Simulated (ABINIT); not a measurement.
**A self-consistent single point of BeSe (F-43m, 2 atoms in the cell) with ABINIT**

Method of the run: PBE, norm-conserving pseudopotentials (PseudoDojo nc-sr-05 PBE standard) (plane waves; ABINIT).

Input as run:

```
# BeSe, PseudoDojo nc-sr-05 PBE standard
pp_dirpath "./"
pseudos "Be.upf, Se.upf"
acell 3*1.0 Angstrom
rprim
         0.0000000000    2.5986990000    2.5986990000
         2.5986990000    0.0000000000    2.5986990000
         2.5986990000    2.5986990000    0.0000000000
natom 2
ntypat 2
znucl 4 34
typat 1 2
xcart
         0.0000000000    0.0000000000    0.0000000000
         1.2993495000    1.2993495000    1.2993495000
      Angstrom
ecut 44
occopt 1
nband 12
kptopt 1
ngkpt 11 11 11
nshiftk 1
shiftk 0 0 0
nstep 100
toldfe 1.0e-09
diemac 4
prtwf 0
prtden 0
enunit 1
```

Output (repeated stretches shortened):

```
 Symmetries : space group F-4 3 m (#216); Bravais cF (face-center cubic)

 -outvars: echo values of preprocessed input variables --------
            acell      1.8897261329E+00  1.8897261329E+00  1.8897261329E+00 Bohr
           diemac      4.00000000E+00
             ecut      4.40000000E+01 Hartree
           enunit           1
              ixc     -101130
         kptrlatt       11    0    0      0   11    0      0    0   11
          kptrlen      7.63945771E+01
            natom           2
            nband          12
            ngfft          45      45      45
             nkpt          56
            nstep         100
             nsym          24
           ntypat           2
            rprim      0.0000000000E+00  2.5986990000E+00  2.5986990000E+00
                       2.5986990000E+00  0.0000000000E+00  2.5986990000E+00
                       2.5986990000E+00  2.5986990000E+00  0.0000000000E+00
          spgroup         216
           toldfe      1.00000000E-09 Hartree
            typat      1  2
             xred      0.0000000000E+00  0.0000000000E+00  0.0000000000E+00
                       2.5000000000E-01  2.5000000000E-01  2.5000000000E-01
            znucl        4.00000   34.00000

== DATASET  1 ==================================================================

 Real(R)+Recip(G) space primitive vectors, cartesian coordinates (Bohr,Bohr^-1):
 R(1)=  0.0000000  4.9108294  4.9108294  G(1)= -0.1018158  0.1018158  0.1018158
 R(2)=  4.9108294  0.0000000  4.9108294  G(2)=  0.1018158 -0.1018158  0.1018158
 R(3)=  4.9108294  4.9108294  0.0000000  G(3)=  0.1018158  0.1018158 -0.1018158
 Unit cell volume ucvol=  2.3686154E+02 bohr^3
 Angles (23,13,12)=  6.00000000E+01  6.00000000E+01  6.00000000E+01 degrees

 getcut: wavevector=  0.0000  0.0000  0.0000  ngfft=  45  45  45
         ecut(hartree)=     44.000   => boxcut(ratio)=   2.12174

12 -101130 1 -1 1358                          pspcod,pspxc,lmax,lloc,mmax
     nproj     2     2     0

12 -101130 2 -1 1214                          pspcod,pspxc,lmax,lloc,mmax
     nproj     2     2     2

   6.52622438E+02                                ecore*ucvol(ha*bohr**3)

_setup2: Arith. and geom. avg. npw (full set) are    3300.866    3300.854

--- !BeginCycle
solver: {iscf: 7, nstep: 100, nline: 4, wfoptalg: 0, }
tolerances: {toldfe: 1.00E-09, }
...

     iter   Etot(hartree)      deltaE(h)  residm     vres2
 ETOT  1  -134.30310768998    -1.343E+02 2.223E+00 4.717E+01
 ETOT  2  -135.23941267350    -9.363E-01 3.967E-02 1.048E+02
 ETOT  3  -135.24797520470    -8.563E-03 5.754E-03 1.789E+01
 ETOT  4  -135.24980389725    -1.829E-03 3.141E-03 9.307E-02
 ETOT  5  -135.24981077201    -6.875E-06 1.685E-03 7.029E-03
 ETOT  6  -135.24981110161    -3.296E-07 1.235E-03 1.515E-03
 ETOT  7  -135.24981123913    -1.375E-07 7.030E-04 7.851E-05
 ETOT  8  -135.24981124737    -8.241E-09 1.131E-03 3.766E-07
 ETOT  9  -135.24981124740    -2.663E-11 3.045E-04 1.895E-08
 ETOT 10  -135.24981124740    -8.868E-12 5.769E-04 2.914E-11

 At SCF step   10, etot is converged :
  for the second time, diff in etot=  8.868E-12 < toldfe=  1.000E-09

 Cartesian components of stress tensor (hartree/bohr^3)
  sigma(1 1)=  2.51491884E-05  sigma(3 2)=  0.00000000E+00
  sigma(2 2)=  2.51491884E-05  sigma(3 1)=  0.00000000E+00
  sigma(3 3)=  2.51491884E-05  sigma(2 1)=  0.00000000E+00

 ----iterations are completed or convergence reached----

 reduced coordinates (array xred) for    2 atoms
       0.000000000000      0.000000000000      0.000000000000
       0.250000000000      0.250000000000      0.250000000000
 cartesian forces (eV/Angstrom) at end:
    1     -0.00000000000000    -0.00000000000000     0.00000000000000
    2      0.00000000000000     0.00000000000000    -0.00000000000000
 frms,max,avg= 8.6341059E-26 1.3527044E-25   0.000E+00  0.000E+00  0.000E+00 e/A
 length scales=  1.889726132886  1.889726132886  1.889726132886 bohr
              =  1.000000000000  1.000000000000  1.000000000000 angstroms
 Fermi (or HOMO) energy (eV) =   3.36162   Average Vxc (eV)=  -9.92712
 Eigenvalues (   eV  ) for nkpt=  56  k points:
 kpt#   1, nband= 12, wtk=  0.00075, kpt=  0.0000  0.0000  0.0000 (reduced coord)
 -96.37821  -43.35061  -43.35061  -43.35061  -43.34517  -43.34517  -10.24131    3.36162
   3.36162    3.36162    7.50502    8.39485
 prteigrs : prtvol=0 or 1, do not print more k-points.

--- !EnergyTerms
comment             : Components of total free energy in Hartree
kinetic             :  8.70135358612894E+01
hartree             :  3.92497581660335E+01
xc                  : -2.66519429283025E+01
Ewald energy        : -6.87119310781951E+01
psp_core            :  2.75529091955184E+00
local_psp           : -1.06990979083434E+02
non_local_psp       : -6.19135431043470E+01
total_energy        : -1.35249811247404E+02
total_energy_eV     : -3.68033453084566E+03
band_energy         : -2.35428576758617E+01
...

-Cartesian components of stress tensor (GPa)         [Pressure= -7.3991E-01 GPa]
- sigma(1 1)=  7.39914543E-01  sigma(3 2)=  0.00000000E+00
- sigma(2 2)=  7.39914543E-01  sigma(3 1)=  0.00000000E+00
- sigma(3 3)=  7.39914543E-01  sigma(2 1)=  0.00000000E+00

 Calculation completed.
```

The run converged in 10 iterations.

The starting cell comes from a database of computed structures (which also holds hypothetical and non-ambient phases and stackings), without a prior relaxation at this level. Its lattice was rescaled by a random factor within 2.5 % of one.

Cost on one core of a shared machine: roughly 50 s.
